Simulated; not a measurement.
The reference is Ge₂Sb₂Te₅ in the Petrov stacking, with the Ge layers next to the van der Waals gap and the Sb layers inside the block (space group P-3m1, No. 164; a = 4.233 Å, c = 17.441 Å). Other stackings of this compound can have a different gap. Axes: x lies along a and z along c of the hexagonal cell.

(Cell as relaxed with PBE-D3(BJ).)

Levels (PAW): PBE-D3(BJ) (420 eV, no SOC); r2SCAN+rVV10 (500 eV, spin-orbit coupling left out).

Each level relaxes its own structure.

| base | PBE-D3(BJ) | r2SCAN+rVV10 |
|---|---|---|
| volume per atom | 30.07 Å³ | 30.22 Å³ |
| lattice parameter a | 4.233 Å | 4.213 Å |
| band gap | zero | zero |

The change: the cell is stretched by 1.49 % along z with no lateral relaxation, atoms relaxed at fixed cell.

| quantity | PBE-D3(BJ) | r2SCAN+rVV10 |
|---|---|---|
| shortest interatomic distance | 2.834 Å | ? |
| largest internal atomic displacement | 0.051 Å | ? |
| pressure (mean of the normal stresses, compression positive) | -0.6 GPa | ? |
| band gap | zero | ? |

**Question.** What does r2SCAN+rVV10 give?

**Answer.** 
- shortest interatomic distance, r2SCAN+rVV10: 2.810 Å
- largest internal atomic displacement, r2SCAN+rVV10: 0.049 Å
- pressure (mean of the normal stresses, compression positive), r2SCAN+rVV10: -0.3 GPa
- band gap, r2SCAN+rVV10: zero

PBE-D3(BJ)'s shortest interatomic distance lies 0.024 Å above r2SCAN+rVV10's (0.9 %); PBE-D3(BJ)'s pressure lies 0.3 GPa below r2SCAN+rVV10's; the two agree on the band gap. Neither level is exact; r2SCAN+rVV10 is the comparison here, not a measurement.

With Sb and Te present, leaving out spin-orbit coupling can change the band edges. The cells carry an imposed strain or load. Whether these cells are dynamically stable was not tested. All final runs are without spin polarisation. Gaps under 0.05 eV, about the width of the smearing, are given as zero. The program warned that a D3 coordination switch lies within reach, so dispersion energies are less smooth here. The zero or small gap of Ge2Sb2Te5 can change with the level of theory.
